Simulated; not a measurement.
```xyz
64
Lattice="7.3357 0.0000 0.0000 -3.6678 6.3529 0.0000 0.0000 0.0000 32.7780" Properties=species:S:1:pos:R:3 pbc="T T T"
Co     0.0003     1.4096     9.1143
Co    -1.2201     3.5250     9.1112
Co    -2.4472     5.6478     9.1143
Co     2.4418     1.4150     9.1186
Co     1.2251     3.5337     9.1112
Co    -0.0050     5.6470     9.1112
Co     4.8893     1.4072     9.1186
Co     3.6724     3.5306     9.1186
Co     2.4469     5.6483     9.1143
Co     1.2237     0.7037    11.0850
Co     0.0106     2.8190    11.0735
Co    -1.2318     4.9341    11.0735
Co     3.6617     0.7108    11.0818
Co     2.4525     2.8263    11.0818
Co     1.2212     4.9526    11.0735
Co     6.1143     0.7079    11.0850
Co     4.8892     2.8157    11.0818
Co     3.6654     4.9412    11.0850
Co     0.0017     1.4036    13.1441
Co    -1.2125     3.4985    13.0915
Co    -2.4531     5.6496    13.1441
Co     2.4321     1.4324    13.1419
Co     1.2443     3.5536    13.0915
Co    -0.0318     5.6536    13.0915
Co     4.8791     1.3900    13.1419
Co     3.6923     3.5304    13.1419
Co     2.4514     5.6525    13.1441
Co     1.2246     0.6727    15.1772
Co     0.1138     2.8339    15.0395
Co    -1.2705     4.8374    15.0395
Co     3.5861     0.6954    15.1217
Co     2.4770     2.8995    15.1217
Co     1.1568     5.0344    15.0395
Co     6.1408     0.7242    15.1772
Co     4.9403     2.7580    15.1217
Co     3.6381     4.9560    15.1772
Ru     0.0000     0.0000    17.3222
Ru    -0.6061     2.6989    17.3008
Ru    -1.0275     5.5283    17.3008
Ru     2.1069     1.8129    17.3098
Ru     1.6335     4.4785    17.3008
Ru     4.7122     0.9182    17.3098
Ru     4.1844     3.6218    17.3098
Ru     6.2913     1.2110    19.4063
Ru    -1.5679     3.9481    19.3702
Ru     1.5709     0.2989    19.4063
Ru     1.0327     3.0209    19.3702
Ru     0.5353     5.7367    19.3702
Ru     3.6678     2.1176    19.3951
Ru     3.1412     4.8430    19.4063
Ru     0.0000     0.0000    21.4973
Ru    -0.5240     2.7227    21.4893
Ru    -1.0480     5.4453    21.4893
Ru     2.0959     1.8151    21.4864
Ru     1.5719     4.5378    21.4893
Ru     4.7158     0.9076    21.4864
Ru     4.1918     3.6302    21.4864
Ru     6.2877     1.2101    23.5225
Ru    -1.5719     3.9327    23.5160
Ru     1.5719     0.3025    23.5225
Ru     1.0480     3.0252    23.5160
Ru     0.5240     5.7478    23.5160
Ru     3.6678     2.1176    23.5233
Ru     3.1439     4.8403    23.5225
```
Starting moments (μB, in the order of the record's atoms Co Co Co Co Co Co Co Co Co Co Co Co Co Co Co Co Co Co Co Co Co Co Co Co Co Co Co Co Co Co Co Co Co Co Co Co Ru Ru Ru Ru Ru Ru Ru Ru Ru Ru Ru Ru Ru Ru Ru Ru Ru Ru Ru Ru Ru Ru Ru Ru): 1.7 1.7 1.7 1.7 1.7 1.7 1.7 1.7 1.7 1.7 1.7 1.7 1.7 1.7 1.7 1.7 1.7 1.7 1.7 1.7 1.7 1.7 1.7 1.7 1.7 1.7 1.7 1.7 1.7 1.7 1.7 1.7 1.7 1.7 1.7 1.7 0.0 0.0 0.0 0.0 0.0 0.0 0.0 0.0 0.0 0.0 0.0 0.0 0.0 0.0 0.0 0.0 0.0 0.0 0.0 0.0 0.0 0.0 0.0 0.0.

Computed with PBE+D3(BJ) (plane waves to 420 eV, PAW). Spin–orbit coupling is left out. Its k-point mesh 5×5×1, Fermi–Dirac width 0.05 eV. A dipole correction is on.

Q: Name the layers and their stacking, and give its binding.

A: Ru-slab (√7×√7) on Co-slab (3×3), started at antiparallel, shifted by (1/3,2/3) (layers strained to one cell; started ferromagnetic); the local minimum reached from a spacing of 2.4 Å, and another start can end elsewhere.
| Item | Value |
|---|---|
| step of the vacuum level across the stack (top less bottom) | -0.11 eV |
| in-plane strain of Ru-slab against the same thin slab relaxed alone | +3.9 % |
| interaction energy of the frozen layers | -334.4 meV/Å² |
| interaction energy without the D3 term at this geometry | -244.1 meV/Å² |
| work functions of the lower and upper faces | 5.04 and 4.94 eV |
